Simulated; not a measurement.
# Response to strain in CsPbCl3

Start from CsPbCl₃ in the cubic perovskite structure (space group Pm-3m, No. 221).

```yaml
crystal:
  lattice:
    - [5.73565, 0.00000, 0.00000]
    - [0.00000, 5.73565, 0.00000]
    - [0.00000, 0.00000, 5.73565]
  atoms:
    - { symbol: Cs, position: [0.00000, 0.00000, 0.00000] }
    - { symbol: Pb, position: [0.50000, 0.50000, 0.50000] }
    - { symbol: Cl, position: [0.00000, 0.50000, 0.50000] }
    - { symbol: Cl, position: [0.50000, 0.50000, 0.00000] }
    - { symbol: Cl, position: [0.50000, 0.00000, 0.50000] }
```

Cartesian axes are those of the cell as printed.

Strains are applied to the cell and any free atomic positions relax; under biaxial strain the out-of-plane vector relaxes too.

Method: PBE, PAW, cutoff 420 eV, scalar-relativistic without spin-orbit coupling, earlier PAW set.

Candidates:
(a) uniaxial strain ε_yy = −0.94 %
(b) strain tensor (xx, yy, zz, yz, xz, xy) = (−0.61, +0.45, −0.50, −1.66, +0.24, −0.91) %
(c) biaxial strain +4.30 %, plane normal [110], relaxed out of plane
(d) isotropic strain +0.93 %

Base values:

| Quantity | Result |
|---|---|
| Band gap | 2.22 eV |

Problem. Order them by band gap, highest first.

Solution. (d) isotropic strain +0.93 % (2.31 eV), (c) biaxial strain +4.30 %, plane normal [110], relaxed out of plane (2.20 eV), (a) uniaxial strain ε_yy = −0.94 % (2.16 eV), (b) strain tensor (xx, yy, zz, yz, xz, xy) = (−0.61, +0.45, −0.50, −1.66, +0.24, −0.91) % (2.11 eV)

Spin-orbit coupling, missing from the scalar runs, can matter with Pb. Stability against distortions was not tested. Many cubic perovskites are stable only at high temperature; tilts and polar distortions were not tested. This is not the structure that CsPbCl3 has at room temperature and ambient pressure.
